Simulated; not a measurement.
The reference is W2N in the anti-CdI2 type structure (space group P-3m1, No. 164; a = 2.803 Å, c = 5.299 Å; a hypothetical phase, not in the database extracts checked; relaxed with 0.1 eV smearing). Axes: x lies along a and z along c of the hexagonal cell.

Method: PBEsol (PAW; 420 eV plane waves; spin-orbit coupling left out).

Base values:

| Quantity | Value |
|---|---|
| Shortest interatomic distance | 2.157 Å |

Perturbation: uniaxial stress, 5 GPa tension along x, with the cell and atoms free to relax against it.

### Question
Predict the new energy relative to the base, shortest interatomic distance and strain response.

### Answer
The energy shrinks by 28 meV/atom; the shortest interatomic distance decreases by 0.024 Å (2.157 Å → 2.133 Å); the strain response (xx, yy, zz) is (+3.31, +0.25, −2.45) %.

Stability under load was not tested beyond the relaxation. All final runs are without spin polarisation. An odd electron count without spin: W2N. Under 5 GPa tension along x the cell ends below the base's energy: it also sheared in the yz plane and fell to space group C2/m, so this is a change of structure and not an elastic response. The base is at best metastable at this level.
